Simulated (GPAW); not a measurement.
A self-consistent single point of SnS2 (P-3m1, 3 atoms in the cell) with GPAW.

Method of the run: PBEsol, GPAW PAW datasets PBEsol (made by gpaw-setup) (plane waves; GPAW 25.7.0).

```yaml
crystal:
  lattice:
    - [3.68607, 0.00000, 0.00000]
    - [-1.84303, 3.19223, 0.00000]
    - [0.00000, 0.00000, 6.24876]
  atoms:
    - { symbol: Sn, position: [0.00000, 0.00000, 0.00000] }
    - { symbol: S, position: [0.33333, 0.66667, 0.23465] }
    - { symbol: S, position: [0.66667, 0.33333, 0.76535] }
```

Reference input (self-consistent single point, DFT PBE, plane waves, GPAW PAW datasets PBE (gpaw-data 1.0.1)): mode = pw; ecut = 550 eV; xc = PBE; kpts = 7 7 4; mesh shift (steps) = 0 0 0; occupations.name = fermi-dirac; occupations.width = 0.05 eV; nbands = -4; convergence.density = 1e-05 e/electron; convergence.bands = -2; symmetry.symmorphic = false; symmetry.tolerance = 0.0005. This run's input differs from it in these lines:

```diff
@@ -14,3 +14,3 @@
 calc = GPAW(mode={'name': 'pw', 'ecut': 550},
-            xc='PBE',
+            xc='PBEsol',
             kpts={'size': (7, 7, 4), 'gamma': True},
```

Its files differ too (potentials: GPAW PAW datasets PBEsol (made by gpaw-setup)).

Log, with long lists cut:

```
     iter     time        total  log10-change:
                         energy   eigst   dens
iter:   1 --:--:--   -14.849349   +0.52
iter:   2 --:--:--   -14.799664   -0.46  -1.15
iter:   3 --:--:--   -14.533387   -1.17  -1.19
iter:   4 --:--:--   -14.499500   -1.33  -1.38
iter:   5 --:--:--   -14.529687   -1.52  -1.61
iter:   6 --:--:--   -14.489351   -2.63  -1.76
iter:   7 --:--:--   -14.459842   -1.80  -1.91
iter:   8 --:--:--   -14.457004   -3.38  -2.46
iter:   9 --:--:--   -14.457238c  -3.88  -3.05
iter:  10 --:--:--   -14.457189c  -3.76  -2.88
iter:  11 --:--:--   -14.456986c  -4.25  -3.01
iter:  12 --:--:--   -14.456989c  -4.73  -3.80
iter:  13 --:--:--   -14.456990c  -5.39  -3.74
   [... 2 lines left out ...]
iter:  16 --:--:--   -14.456987c  -6.20  -4.18
iter:  17 --:--:--   -14.456986c  -6.37  -4.29
iter:  18 --:--:--   -14.456986c  -6.88  -4.39
iter:  19 --:--:--   -14.456986c  -7.18  -4.53
iter:  20 --:--:--   -14.456986c  -7.52c -4.55
iter:  21 --:--:--   -14.456986c  -7.77c -4.65
iter:  22 --:--:--   -14.456986c  -8.04c -4.76
iter:  23 --:--:--   -14.456986c  -8.14c -4.85
iter:  24 --:--:--   -14.456986c  -8.52c -4.87
iter:  25 --:--:--   -14.456986c  -8.66c -4.91
iter:  26 --:--:--   -14.456986c  -8.96c -5.04c
Converged after 26 iterations.

Dipole moment: (0.000000, 0.000000, -0.000000) |e|*Ang

Energy contributions relative to reference atoms: (reference = -189616.302005)

Kinetic:        +16.504165
Potential:      -15.659885
External:        +0.000000
XC:             -15.380149
Entropy (-ST):   -0.000000
Local:           +0.078883
SIC:             +0.000000
--------------------------
Free energy:    -14.456986
Extrapolated:   -14.456986

Showing only first 2 kpts
 Kpt  Band  Eigenvalues  Occupancy
  0    11      3.38219    2.00000
  0    12      3.49180    2.00000
  0    13      5.47256    0.00000
  0    14      7.17348    0.00000

  1    11      3.41554    2.00000
  1    12      3.41554    2.00000
  1    13      6.01182    0.00000
  1    14      7.19132    0.00000

Fermi level: 4.35916

Gap: 1.544 eV
Transition (v -> c):
   [... lines left out ...]
Direct gap: 1.810 eV
Transition at: (s=0, k=18, n=12, [0.43, 0.00, -0.25])
Energy (eV): -14.456986

Forces in eV/Ang:
  0 Sn    0.00000   -0.00000    0.00000
  1 S     0.00000    0.00000   -0.07028
  2 S     0.00000    0.00000    0.07028

Stress tensor:
     0.011814     0.000000     0.000000
     0.000000     0.011814     0.000000
     0.000000     0.000000     0.005287
Stress (GPa, Voigt): [1.8928 1.8928 0.847  0.     0.     0.    ]
```

The run converged in 26 iterations. GPAW prints stress with tension positive. Against the reference run the pressure goes from 1.10 to -1.54 GPa, the largest force goes from 0.117 to 0.070 eV/Å and the gap on the mesh goes from 1.633 to 1.544 eV.

The starting cell comes from a database of computed structures (which also holds hypothetical and non-ambient phases and stackings), without a prior relaxation at this level. Its lattice was rescaled by a random factor within 2.5 % of one.
